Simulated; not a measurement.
Seebeck coefficient (μV/K, mean over directions) of n-type Li2S (Fm-3m) against carrier density, PBEsol, rigid bands run with an electronic-structure code. Computed gap 3.20 eV; densities at which minority carriers matter at this gap, or further valleys turn the trend, are left out. Conductivity mass 0.40 mₑ (harmonic mean over directions), N_c = 2.0e19 cm⁻³ at 300 K.

| electron density | 300 K | 500 K |
|---|---|---|
| 1e16 cm⁻³ | -869 | -936 |
| 1e17 cm⁻³ | -671 | -737 |
| 1e18 cm⁻³ | -473 | -539 |
| 3e18 cm⁻³ | -379 | -445 |
| 1e19 cm⁻³ | ___ | -342 |
| 3e19 cm⁻³ | ___ | -251 |
| 1e20 cm⁻³ | -109 | -159 |
| 3e20 cm⁻³ | -57 | -91 |
| 1e21 cm⁻³ | ___ | -44 |

Question: Some entries are withheld; supply them.

Answer: 
- 1e19 cm⁻³, 300 K: -278
- 3e19 cm⁻³, 300 K: -191
- 1e21 cm⁻³, 300 K: -26

Rigid bands with a gap fixed in temperature, one relaxation time for all states, no polarons or phonon drag, and whether or not such doping can be reached. Spin-orbit coupling is left out.

Formula and space group known from diffraction (Crystallography Open Database), not checked to be the room-temperature form: Li2S (Fm-3m).
